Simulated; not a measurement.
The reference is NaCl in the rock salt structure (space group Fm-3m, No. 225; a = 5.696 Å). Axes: x, y, z lie along the cube axes.

All numbers come from plane-wave PAW DFT at the PBE level (unnamed code 420 eV), scalar-relativistic without spin-orbit coupling.

For the base:

* **Valence-band top at Γ**: 0.00, 0.00, 0.00 eV
* **Band gap**: 5.00 eV

It is then changed as follows: biaxial strain −1.69 %, plane normal [111], relaxed out of plane (Cartesian); in-plane vectors clamped, the third vector and the atoms free.

**Question.** Predict the new valence-band top at Γ, ratio −ε⊥/ε∥, band gap and in-plane stress.

**Answer.** The valence-band top at Γ (three highest levels, from the VBM) goes from 0.00, 0.00, 0.00 eV to 0.00, 0.00, -0.11 eV; the ratio −ε⊥/ε∥ is 0.77; the band gap rises by 0.03 eV to 5.03 eV; the mean in-plane stress (compression positive) comes out as +0.8 GPa.

Stability against distortions was not tested.
